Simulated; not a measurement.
A computed series for ZrO2: carrier doping

The reference is ZrO2 in the fluorite structure (space group Fm-3m, No. 225; a = 5.0893 Å).

Carriers are added at fixed cell with a uniform background; the Fermi–Dirac width is that of 300 K.

Level of theory: r2SCAN, PAW, 500 eV (no spin-orbit coupling).

Candidates:
(a) holes 2.0×10^22 cm⁻³
(b) electrons 3.0×10^21 cm⁻³
(c) holes 3.0×10^21 cm⁻³
(d) electrons 5.0×10^21 cm⁻³

Before the change:

```
Property                        Value
----------------------------  -------
Gap between the host's bands  3.89 eV
```

Q: Order them by gap between the host's bands, highest first.

A: (a) holes 2.0×10^22 cm⁻³ (4.62 eV), (c) holes 3.0×10^21 cm⁻³ (4.00 eV), (d) electrons 5.0×10^21 cm⁻³ (3.98 eV), (b) electrons 3.0×10^21 cm⁻³ (3.94 eV)

Carriers are added with a uniform compensating background; total energy and stress of such cells depend on the potential's zero and are not compared; many-body gap narrowing is missing at this level. All runs are without spin polarisation, which dense holes in oxygen 2p bands can favour. Stability against distortions was not tested. This is not the structure that ZrO2 has at room temperature and ambient pressure.
